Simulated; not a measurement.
Band offsets of BaTiO3 less SrTiO3 at a (001) junction, both in the cubic perovskite type (BaTiO3 held in this type, which need not be the stable form; untilted and non-polar, as the cell's symmetry holds it, where a distortion can lie lower) on the lattice of BaTiO3 strained by -2 %, plain interfaces, from a 4/4 superlattice relaxed at PBE. Every level ran on that geometry; hybrids on coarser meshes.

Methods: PBE (plane waves to 420 eV, PAW); r2SCAN (plane waves to 500 eV, PAW); HSE06 (plane waves to 420 eV, PAW); HSE06 with spin-orbit coupling (plane waves to 420 eV, PAW). Geometries and values that name no level are of the first. Values not marked SOC have no spin–orbit coupling; the runs are not spin-polarised; PBE gaps are too small against experiment. Its k-point mesh 6×6×1, Fermi–Dirac width 0.01 eV. HSE06 ran on meshes of its own (5×5×5, 4×4×1, 4×4×4); its edges and gaps are taken over the mesh and over extra points off it, mostly where PBE has its edges.

```tsv
level	valence offset (eV)	conduction offset (eV)	alignment
PBE	-0.02	-0.09	–
r2SCAN	-0.02	-0.12	–
HSE06 edges, PBE line-up	?	?	–
HSE06	?	?	–
HSE06+SOC	?	?	–
```

### Question
Fill in the missing entries.

### Answer

- HSE06 edges, PBE line-up, valence offset (eV): -0.03
- HSE06 edges, PBE line-up, conduction offset (eV): -0.13
- HSE06, valence offset (eV): -0.04
- HSE06, conduction offset (eV): -0.14
- HSE06+SOC, valence offset (eV): -0.05
- HSE06+SOC, conduction offset (eV): -0.15

Against the last row, PBE's valence offset differs by +0.03 eV and its conduction offset by +0.06 eV (PBE less that row).
